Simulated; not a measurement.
## SrVO3/KTaO3 cubic perovskite (001) superlattice K3Sr5Ta4V4O24 on SrVO3, with like interfaces (untilted and non-polar, as the cell's symmetry holds it, where a distortion can lie lower)

A (001) superlattice of 4 unit cells of SrVO3 and 4 of KTaO3 (both in the cubic perovskite type), in-plane lattice that of SrVO3; the first cation plane of KTaO3 is replaced by that of SrVO3, so both interfaces are alike; the cell holds Sr5O24V4Ta4K3 (untilted and non-polar, as the cell's symmetry holds it, where a distortion can lie lower).

Level of theory: PBE (plane waves to 420 eV, PAW). Spin–orbit coupling is left out; the runs are not spin-polarised. Its k-point mesh 10×10×1, Fermi–Dirac width 0.05 eV.

```
Item                                                                                                                                                                                   Result
------------------------------------------------------------------------  -------------------------------------------------------------------------------------------------------------------
period                                                                                                                                                                                31.97 Å
in-plane lattice vector                                                                                                                                                               3.858 Å
strain of bulk KTaO3 held on this lattice, in plane and along the normal                                                                                                -4.13 %, then +1.66 %
band offsets                                                              not given, since the middle of a layer isn't like its bulk (the averaged potential bends, or planes rumple or pair)
```

```xyz
40
Lattice="3.8582 0.0000 0.0000 0.0000 3.8582 0.0000 0.0000 0.0000 31.9747" Properties=species:S:1:pos:R:3 pbc="T T T"
Sr     0.0000     0.0000     0.1373
O      1.9291     1.9291    -0.0737
V      1.9291     1.9291     2.0051
O      1.9291     0.0000     1.9424
O      0.0000     1.9291     1.9424
Sr     0.0000     0.0000     3.9337
O      1.9291     1.9291     3.8855
V      1.9291     1.9291     5.8228
O      1.9291     0.0000     5.8158
O      0.0000     1.9291     5.8158
Sr     0.0000     0.0000     7.7552
O      1.9291     1.9291     7.7552
V      1.9291     1.9291     9.6876
O      1.9291     0.0000     9.6946
O      0.0000     1.9291     9.6946
Sr     0.0000     0.0000    11.5767
O      1.9291     1.9291    11.6249
V      1.9291     1.9291    13.5053
O      1.9291     0.0000    13.5680
O      0.0000     1.9291    13.5680
Sr     0.0000     0.0000    15.3731
O      1.9291     1.9291    15.5841
Ta     1.9291     1.9291    17.6105
O      1.9291     0.0000    17.5272
O      0.0000     1.9291    17.5272
K      0.0000     0.0000    19.6566
O      1.9291     1.9291    19.6255
Ta     1.9291     1.9291    21.7065
O      1.9291     0.0000    21.6812
O      0.0000     1.9291    21.6812
K      0.0000     0.0000    23.7425
O      1.9291     1.9291    23.7425
Ta     1.9291     1.9291    25.7786
O      1.9291     0.0000    25.8038
O      0.0000     1.9291    25.8038
K      0.0000     0.0000    27.8285
O      1.9291     1.9291    27.8596
Ta     1.9291     1.9291    29.8746
O      1.9291     0.0000    29.9578
O      0.0000     1.9291    29.9578
```
